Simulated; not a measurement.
## Unnamed-code run on Au (Fm-3m, 1 atom in the cell): self-consistent single point

Computed with PBEsol, PAW files made with PBE (plane waves; the unnamed code).

This input was run:

Unnamed-code input:
```yaml
crystal:
  lattice:
    - [0.000000, 2.033880, 2.033880]
    - [2.033880, 0.000000, 2.033880]
    - [2.033880, 2.033880, 0.000000]
  atoms:
    - { symbol: Au, position: [0.000000, 0.000000, 0.000000] }
basis:
  ecutwfc: 420.0
kpoints:
  mp_grid:
    grid: [14, 14, 14]
hamiltonian:
  xc: pbesol
  pseudopotentials:
    paw: { folder: ./paw }
    kind: paw
scf:
  occupations:
    method: fermi_dirac
    width: 0.1
output:
  forces: true
  eigenvalues: true
  stress: true
```

Output, abridged:

```
WARN dft: RAYON_NUM_THREADS=1 ignored (pool sized by the plan → 1); use --threads N
Pseudopotentials: kind: paw
Pseudopotential: Au, paw, valence charge 19
Crystal: 1 atoms, lattice volume = 16.827 Å³
Basis set: ecut = 420 eV, 331 PW (Γ), exchange–correlation on 40×40×40 points (8 copies of the dense FFT grid, shifted against one another)
Bands: 14, of which v1, the nominal top of the filled ones, is band 10 counted from 1 (9 counted from 0)
Symmetry: 48 space group operations
Space group: Fm-3m (ITA 225), of the structure as read, at distance tolerance 2.6e-5 Å
k-points: 104 of 2744
PAW frozen core: Au, regenerated for the run's functional, and the local potential with it
Initial density: superposition of atomic densities (chi_scale 0.1, normalization cell)
Initial wavefunctions: pseudopotential atomic-orbital guess
Eigensolver: davidson
Functional: x = pbesol(κ = 0.804, μ = 0.12345679012345678), c = pbesol(β = 0.046)
SCF iter   1: F=—  HF=-13009.165429 eV  |F-HF|=—  |Δ(HF+E_count)|=         —  Δρ=7.52e-2  dr2=1.04e0  ethr=3.10e-3  ⟨swp⟩=4.1  Hψ=6970  notcnv=0
all-band conjugate gradients solve this SCF's bands
preconditioner: auto → none
SCF iter   2: F=—  HF=-13008.904800 eV  |F-HF|=—  |Δ(HF+E_count)|=   2.61e-1  Δρ=3.41e-2  dr2=2.07e-1  ethr=3.10e-3  ⟨swp⟩=2.0  Hψ=2722  notcnv=0  defer=12
SCF iter   3: F=—  HF=-13008.841626 eV  |F-HF|=—  |Δ(HF+E_count)|=   6.32e-2  Δρ=5.07e-3  dr2=1.74e-3  ethr=1.09e-3  ⟨swp⟩=2.1  Hψ=2355  notcnv=0  defer=12
SCF iter   4: F=—  HF=-13008.843061 eV  |F-HF|=—  |Δ(HF+E_count)|=   1.44e-3  Δρ=5.68e-4  dr2=4.00e-5  ethr=9.16e-6  ⟨swp⟩=2.0  Hψ=2478  notcnv=0  defer=12
SCF iter   5: F=—  HF=-13008.843062 eV  |F-HF|=—  |Δ(HF+E_count)|=   7.15e-7  Δρ=2.93e-5  dr2=5.49e-8  ethr=5.26e-10  ⟨swp⟩=4.6  Hψ=8040  notcnv=0
SCF iter   6: F=-13008.843062 eV  HF=-13008.843062 eV  |F-HF|=1.06e-8  |Δ(HF+E_count)|=   5.05e-9  Δρ=9.19e-6  dr2=1.35e-8  ethr=2.89e-10  ⟨swp⟩=2.0  Hψ=4756  notcnv=0
SCF 1 converged in 6 iterations: F = -13008.843062 eV  dr2 = 1.35e-8
SCF converged after 6 iterations
Free energy (F): -13008.843062 eV
Harris-Foulkes:  -13008.843062 eV  (|F-HF|=1.06e-8)
Internal energy: -13008.832544 eV  (E = F + TS)
E sigma→0 (E₀):  -13008.837803 eV
Entropy (-TS):   -0.010518 eV (-10.518 meV/atom)
Fermi energy:    20.708107 eV
--- Per-component energies (eV) ---
  E_band       = -206.220588
  E_kinetic    = 578.021201
  E_local      = -1682.730749  (includes V_loc(G=0)·N_el)
  E_nonlocal   = 101.516330
  E_hartree    = 728.129046
  E_xc         = -214.166238
  E_vxc        = -261.137837  (∫ρ·V_xc dr)
  E_paw        = -9590.369766  (= ΣΔE_a)
  E_vpaw       = -398.155629  (= ΣTr[D̂ρ^β])
  E_aug_tail   = 0.001666  (compensation charges beyond the density's cutoff)
  E_ewald      = -2929.543560
  E_core_change = 0.309527  (= ΣΔE_core)
  E_smearing   = -0.010518  (= −TS)
  E_closure    = 0.000000  (closes the sum)
  Σ components = -13008.843062   (vs F -13008.843062, Δ=0.00e0)
--- Forces (eV/Å), atoms counted from 1 ---
  atom   1  Au    -0.00000000     0.00000000     0.00000000
  max |Σ_I F_I| component: 3.49e-32 eV/Å
--- Stress (GPa, compression-positive) ---
        2.027329      -0.000000       0.000000
       -0.000000       2.027329       0.000000
        0.000000       0.000000       2.027329
  P = ⅓ Tr σ = 2.0273 GPa (20.273 kbar)
  The stress holds the Pulay correction. Without it, at fixed plane waves, as pw.x and ABINIT print it: P = 1.9783 GPa
--- Band table (eV; the first three rows and the last of 104) ---
  k-point 0: bands = ["-84.8921", "-36.0994", "-36.0994", "-36.0994", "10.6555", "15.9788", "15.9788", "15.9788", "17.5493", "17.5493", "35.1388", "39.2014", "39.2014", "39.2014"]
  k-point 1: bands = ["-84.8915", "-36.1110", "-36.1012", "-36.1012", "10.8359", "15.9189", "16.0413", "16.0413", "17.5212", "17.5212", "35.3515", "38.1135", "39.4191", "39.4191"]
  k-point 2: bands = ["-84.8897", "-36.1434", "-36.1060", "-36.1060", "11.3515", "15.7860", "16.1858", "16.1858", "17.4847", "17.4847", "35.5333", "36.3112", "40.0103", "40.0103"]
  k-point 103: bands = ["-84.8753", "-36.2687", "-36.2396", "-36.1897", "14.5749", "15.0593", "15.9699", "17.4778", "19.1174", "25.5225", "26.1299", "27.8919", "30.2212", "42.5325"]
```

The run converged in 6 iterations.

The starting cell has typed, rounded lattice constants, without a prior relaxation at this level. Its lattice was rescaled by up to half a per cent. Spin-orbit coupling is off. The unnamed code's pressure includes its estimate of the finite-basis (Pulay) stress.
